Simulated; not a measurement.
rock salt PbSe, (110) cell, strained to PbS (held in plane at the lattice of PbS): strain -3.34 and -3.41 % in plane, +2.63 % along the normal after relaxing.

```
CELL_PARAMETERS angstrom
      4.24939     0.00000     0.00000
      0.00000     6.00528     0.00000
      0.00000     0.00000     4.51212
ATOMIC_POSITIONS crystal
  Pb 0.00000 0.00000 0.00000
  Se 0.00000 0.50000 0.00000
  Pb 0.50000 0.50000 0.50000
  Se 0.50000 0.00000 0.50000
```

Levels used, each named beside its values: PBE (plane waves to 420 eV, PAW); r2SCAN (plane waves to 500 eV, PAW); PBE with spin-orbit coupling (plane waves to 420 eV, PAW); HSE06 (plane waves to 420 eV, PAW); HSE06 with spin-orbit coupling (plane waves to 420 eV, PAW). Geometries and values that name no level are of the first. Values not marked SOC have no spin–orbit coupling. Its k-point mesh 7×5×7, Fermi–Dirac width 0.01 eV. HSE06 ran on meshes of its own (5×4×5, 4×3×4); its edges and gaps are taken over the mesh and over extra points off it, mostly where PBE has its edges.

All levels ran on one geometry.

```
level       mesh                          gap (eV)  valence edge over the mean potential (eV)  conduction edge (eV)
---------  -----  --------------------------------  -----------------------------------------  --------------------
PBE        7×5×7                        under 0.05                                          –                     –
r2SCAN     7×5×7                              0.24                                       3.22                  3.47
HSE06      5×4×5                              0.36                                       3.11                  3.47
PBE+SOC    7×5×7                        under 0.05                                          –                     –
HSE06+SOC  4×3×4  closed, bands overlapping by 0.2                                          –                     –
```
